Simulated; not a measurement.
Base system: TaAs (space group I4_1md, No. 109; a = 3.4631 Å, c = 11.7330 Å).

The other end (x = 1) is TaBi (space group I4_1md, No. 109; a hypothetical phase, not in the database extracts checked): 23.23 Å³/atom, gap zero; this end may not be an ambient phase.

Calculations: PBE (PAW; 420 eV plane waves; spin-orbit coupling left out).

Before the change:

The shortest interatomic distance comes out as 2.622 Å.

Modification: Bi replaces 50.0 % of the As, ordered in a cell of 8 atoms (starting symmetry Pc) and fully relaxed.

Starting cell:

```xyz
8
Lattice="-3.6391 3.6391 0.0000 -3.6391 -3.6391 0.0000 1.8196 -1.8196 6.1648" Properties=species:S:1:pos:R:3 pbc="T T T"
Ta    -1.8196     1.8196     6.1539
Ta    -1.8196    -1.8196     6.1539
Ta    -3.6391    -1.8196     3.0715
Ta    -3.6391     1.8196     3.0715
Bi    -3.6391    -3.6391     5.1400
As    -3.6391     0.0000     5.1400
Bi    -5.4587     0.0000     2.0576
As    -1.8196     0.0000     2.0576
```

**Question.** What happens to the mixing energy and shortest interatomic distance?

**Answer.** The mixing energy comes out as +0.12 eV/atom (to 0.01 eV only: unlike meshes or grids) (against an end that may be hypothetical); the shortest interatomic distance grows by 0.012 Å (2.622 Å → 2.634 Å).

These are small ordered cells, not random alloys; other orderings at the same x differ. Spin-orbit coupling, missing from the scalar runs, can matter with Bi and Ta. Whether these cells are dynamically stable was not tested. All final runs are without spin polarisation.
